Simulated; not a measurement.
System: Pt vacancy in Cu3Pt (Pm-3m) (neutral cell). Level of theory: PBE, PAW (plane waves to 420 eV).

32-site cell at the relaxed PBE lattice, a 2×2×2 k-point mesh shifted by half a step, smearing 0.10 eV, spin-restricted, no finite-size correction. Energies are static. Spin-orbit coupling is left out. Forms of the defect that were not tried may lie lower. The start lies 0.060 eV above the lowest site run (PBE).

Barriers: single points on a 4×4×4 k-point mesh shifted by half a step at the bands' geometries.

Relaxed starting cell (atoms counted from 1):

```
Cu24Pt7
1.0
    7.45557     0.00000     0.00000
    0.00000     7.45557     0.00000
    0.00000     0.00000     7.45557
Cu Pt
24 7
Cartesian
  0.00138   1.82723   1.84355
  0.00062   1.82822   5.63685
  0.00206   5.62155   1.84360
  0.00014   5.61914   5.63538
  3.72839   1.85658   1.87239
  3.72917   1.85696   5.60845
  3.72846   5.59251   1.87294
  3.72903   5.59183   5.60773
  1.83353  -0.00289   1.84370
  1.83108  -0.00383   5.63747
  1.86119   3.72424   1.87226
  1.86109   3.72476   5.60781
  5.62373  -0.00337   1.84543
  5.62625  -0.00402   5.63707
  5.59660   3.72487   1.87262
  5.59652   3.72420   5.60771
  1.83436   1.82972   0.01201
  1.86087   1.85679   3.74093
  1.83145   5.62040   0.01240
  1.86108   5.59199   3.74005
  5.62437   1.82750   0.01367
  5.59644   1.85656   3.74015
  5.62663   5.62193   0.01306
  5.59625   5.59212   3.73968
  0.00120  -0.00342   3.74010
  0.00058   3.72388   0.01261
  0.00093   3.72411   3.73938
  3.72868  -0.00411   0.01201
  3.72818  -0.00314   3.74171
  3.72971   3.72567   0.01253
  3.72874   3.72408   3.74001
```

End state 1 differs by these moves (Å; atoms that move under 0.08 Å are left out):

| atom | element | Δx | Δy | Δz |
|---|---|---|---|---|
| 1 | Cu | 0.00 | -1.82 | -1.82 |

Give the forward and backward barriers to end state 1 at the level PBE, PAW.

forward 0.65 eV, backward 0.71 eV; at the saddle point atom 1 has neighbours 4 Cu at 2.39, Cu at 2.89, Cu at 2.90; 2 Pt at 2.87 Å. The saddle point's order was not checked, and it lies on a symmetry element of the cell, where a band can be held.
